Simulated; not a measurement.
**How the band gap of WS2 (R3m, No. 160, 3 atoms in the cell; start mp-9813; a measured phase of this formula has another space group) moves with the method**

No measured value is used here.

```tsv
level (code)	value (eV)	cell (Å³/atom)
LDA	0.87	17.14
PBEsol	___	18.24
r²SCAN	1.37	19.17
dielectric-dependent PBEsol hybrid	1.59	18.24
HSE06	___	18.24
PBE0	2.41	18.24
r²SCAN0	2.49	18.24
```

Problem. Complete the blanks.

Solution. 
- PBEsol, value (eV): 1.15
- HSE06, value (eV): 1.74

Computed values are for a static lattice. Spin–orbit coupling is included only where a level's name says +SOC; with heavier elements it mostly lowers gaps and can invert bands. The crystal itself was run without spin with LDA, PBEsol, r²SCAN, dielectric-dependent PBEsol hybrid, HSE06, PBE0, r²SCAN0; a magnetic state was not tried in these runs. Values are at the PBEsol cell; LDA at the level's own relaxed cell; PBEsol at the level's own relaxed cell; r²SCAN at the level's own equilibrium cell. Cutoffs and k meshes differ between the levels. The program's density-functional and Hartree–Fock values are scalar-relativistic unless marked +SOC, with PAW data made under PBE.

A start named mp-… is a Materials Project structure, which need not be a measured phase.
